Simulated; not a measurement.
The parent structure is AlCo in the CsCl type structure (space group Pm-3m, No. 221; a = 2.8521 Å; non-magnetic). Axes: x, y, z lie along the cube axes.

(Cell as relaxed with PBE.)

Levels (PAW): PBE (420 eV, without spin-orbit coupling); r2SCAN (500 eV, no spin-orbit coupling).

Each level relaxes its own structure.

```csv
base,PBE,r2SCAN
volume per atom,11.60 Å³,11.26 Å³
lattice parameter a,2.852 Å,2.824 Å
band gap,zero,zero
largest site moment,0.00 μB,0.13 μB
```

One thing is altered: a free-standing slab of 4 layers (8 atoms, 2 a layer) is cut normal to [110], with 15 Å of vacuum and the in-plane cell held at bulk.

```csv
quantity,PBE,r2SCAN
shortest interatomic distance,2.407 Å,2.422 Å
excess energy per area of both faces (slab less bulk energy over the cell's area: twice a surface energy) (uncertain by up to 0.1 J/m²),4.3 J/m²,4.6 J/m²
band gap,zero,zero
```

PBE's shortest interatomic distance lies 0.015 Å below r2SCAN's (0.6 %); PBE's excess energy per area of both faces lies 0.3 J/m² below r2SCAN's; the two agree on the band gap. Neither level is exact; r2SCAN is the comparison here, not a measurement.

The PBE slab was given no starting moments and is non-magnetic, whereas the r2SCAN slab is magnetic, with 1.1 μB on an outer Co atom. The differences between the slabs thus mix the functional with the magnetic state, and PBE may have a magnetic surface too. For the other runs, the magnetic state is the one reached from the starting moments; the real material's order can differ, and small cells can't hold many antiferromagnetic ones. The excess energy carries the mismatch between the slab's and the bulk's meshes. Stability against distortions was not tested. Starting moments died away, wholly or in part, for the base; another magnetic solution may exist. Spin-polarised in the final run: r2SCAN 4 layers and r2SCAN base; the other runs are not.
